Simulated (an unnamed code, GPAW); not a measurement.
A GPAW input for a self-consistent single point of GaGePt6 (I-42m, 8 atoms in the cell) (DFT LDA (Perdew-Wang 92), plane waves, GPAW PAW datasets LDA (gpaw-data 1.0.1)):

```python
from ase import Atoms
from ase.units import GPa
from gpaw import GPAW

atoms = Atoms(['Ga', 'Ge', 'Pt', 'Pt', 'Pt', 'Pt', 'Pt', 'Pt'],
              cell=[[-2.760545, 2.760545, 3.976155],
                    [2.760545, -2.760545, 3.976155],
                    [2.760545, 2.760545, -3.976155]],
              scaled_positions=[[0.000000, 0.000000, 0.000000],
                                [0.500000, 0.500000, 0.000000],
                                [0.943430, 0.943430, 0.395880],
                                [0.056570, 0.452450, 0.000000],
                                [0.547550, 0.547550, 0.604120],
                                [0.452450, 0.056570, 0.000000],
                                [0.500000, 0.000000, 0.500000],
                                [0.000000, 0.500000, 0.500000]],
              pbc=True)

calc = GPAW(mode={'name': 'pw', 'ecut': 600},
            xc='LDA',
            kpts=(5, 5, 5),
            occupations={'name': 'methfessel-paxton', 'width': 0.2, 'order': 0},
            nbands=-14,
            convergence={'forces': 0.001},
            symmetry={'symmorphic': False, 'tolerance': 0.0005},
            maxiter=100)

atoms.calc = calc

energy = atoms.get_potential_energy()
print('Energy (eV):', round(energy, 6))
forces = atoms.get_forces()
print('Forces (eV/Ang):')
print(forces.round(5))
stress = atoms.get_stress()
print('Stress (GPa, Voigt):', (stress / GPa).round(4))
```

### Question
Translate this input to the unnamed code.

### Answer
One input that does it (others would too):

Unnamed-code input:
```yaml
crystal:
  lattice:
    - [-2.76054500, 2.76054500, 3.97615500]
    - [2.76054500, -2.76054500, 3.97615500]
    - [2.76054500, 2.76054500, -3.97615500]
  atoms:
    - { symbol: Ga, position_ang: [0.00000000, 0.00000000, 0.00000000] }
    - { symbol: Ge, position_ang: [0.00000000, 0.00000000, 3.97615500] }
    - { symbol: Pt, position_ang: [1.09284455, 1.09284455, 5.92836758] }
    - { symbol: Pt, position_ang: [1.09284455, -1.09284455, 2.02394242] }
    - { symbol: Pt, position_ang: [1.66770045, 1.66770045, 1.95221258] }
    - { symbol: Pt, position_ang: [-1.09284455, 1.09284455, 2.02394242] }
    - { symbol: Pt, position_ang: [0.00000000, 2.76054500, 0.00000000] }
    - { symbol: Pt, position_ang: [2.76054500, 0.00000000, 0.00000000] }
basis:
  ecutwfc: 420.0
kpoints:
  mp_grid: { grid: [5, 5, 5] }
hamiltonian:
  xc: lda
  pseudopotentials: { paw: { folder: ./paw }, kind: paw }
scf:
  occupations: { method: gaussian, width: 0.2 }
output:
  forces: true
  eigenvalues: true
  stress: true
```

Basis, cutoffs, solver keys and any potentials are the target program's own. This input uses DFT, LDA (PW92), plane waves, PAW files made with PBE. LDA parametrisations can differ slightly between programs.

The starting cell comes from a database of computed structures (which also holds hypothetical and non-ambient phases and stackings), without a prior relaxation at this level.
